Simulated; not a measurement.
End structure of a 2x2 cell of the 1x1 (100) surface of rock-salt HfC (cut with top plane C + Hf), relaxed from a rattled start:

```xyz
32
Lattice="6.5779 0.0000 0.0000 0.0000 6.5779 0.0000 0.0000 0.0000 26.0000" Properties=species:S:1:pos:R:3 pbc="T T T"
C      0.0000     0.0000     9.5041
C      0.0000     3.2889     9.5041
C      3.2889     0.0000     9.5041
C      3.2889     3.2889     9.5041
Hf     1.6445     1.6445     9.6000
Hf     1.6445     4.9334     9.6000
Hf     4.9334     1.6445     9.6000
Hf     4.9334     4.9334     9.6000
C      1.6445     1.6445    11.8315
C      1.6445     4.9334    11.8315
C      4.9334     1.6445    11.8315
C      4.9334     4.9334    11.8315
Hf     0.0000     0.0000    11.8581
Hf     0.0000     3.2889    11.8581
Hf     3.2889     0.0000    11.8581
Hf     3.2889     3.2889    11.8581
C      0.0000    -0.0002    14.1680
C      0.0001     3.2888    14.1679
C      3.2890    -0.0002    14.1679
C      3.2891     3.2887    14.1680
Hf     1.6446     1.6443    14.1418
Hf     1.6446     4.9332    14.1418
Hf     4.9335     1.6443    14.1418
Hf     4.9335     4.9332    14.1417
C      1.6446     1.6440    16.4941
C      1.6446     4.9330    16.4941
C      4.9335     1.6440    16.4940
C      4.9335     4.9330    16.4939
Hf     0.0002    -0.0003    16.3999
Hf     0.0002     3.2887    16.3997
Hf     3.2892    -0.0003    16.3997
Hf     3.2891     3.2886    16.3998
```

Model: 32-atom slab, 7.0 Å thick at the start (thin: gaps and levels are the slab's own), 4x4x1 mesh, Fermi-Dirac 0.1 eV, dipole correction, 16 atoms held, the rest relaxed; no spin, no spin-orbit, no U.

**Question.** Estimate the work function of the top face that PBE returns for this input.

**Answer.** 3.98 eV
